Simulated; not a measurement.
## Hypothetical R-3m CrCl2, stacking variants

Consider CrCl2 in the CdCl2 type structure (space group R-3m, No. 166; a = 3.585 Å, c = 17.164 Å (hexagonal axes); ferromagnetic; a hypothetical phase, not in the database extracts checked; layered, stacked along the Cartesian z axis).

Each stacking's cell and atoms are relaxed within its starting symmetry, which shuts out the Jahn–Teller distortion expected of high-spin Cr²⁺ (d⁴); a/√3 is a third of the long diagonal of a hexagonal layer's cell, and shifts in brackets are in units of the in-plane vectors.

Computed with DFT with PBE-D3(BJ), PAW potentials and a 420 eV plane-wave cutoff, scalar-relativistic without spin-orbit coupling.

Notes on the quantities. energy relative to the base: σ→0; to 0.01 eV only: unlike meshes or grids.

| variant | shortest interatomic distance | density | energy relative to the base |
|---|---|---|---|
| base | 2.489 Å | 3.21 g/cm³ | 0.00 eV/atom |
| one layer a cell, next layer not shifted, start P-3m1 | 2.489 Å | 3.22 g/cm³ | 0.00 eV/atom |
| two layers a cell, second shifted by a/√3 one way, start P-3m1 | 2.487 Å | 3.07 g/cm³ | +0.01 eV/atom |
| one layer a cell, next layer shifted by a/√3 one way, start R-3m | 2.488 Å | 2.95 g/cm³ | +0.02 eV/atom |
| two layers a cell, second turned by 180° and not shifted, start P6_3/mmc | 2.489 Å | 2.94 g/cm³ | +0.02 eV/atom |
| two layers a cell, second turned by 180° and shifted by a/√3 one way, start P6_3mc | 2.488 Å | 3.21 g/cm³ | 0.00 eV/atom |

No phonon test of stability was made. No Hubbard U is applied and the magnetic state is the run's own (CrCl2 ferromagnetic); other magnetic orders were not tried and can change the energies.
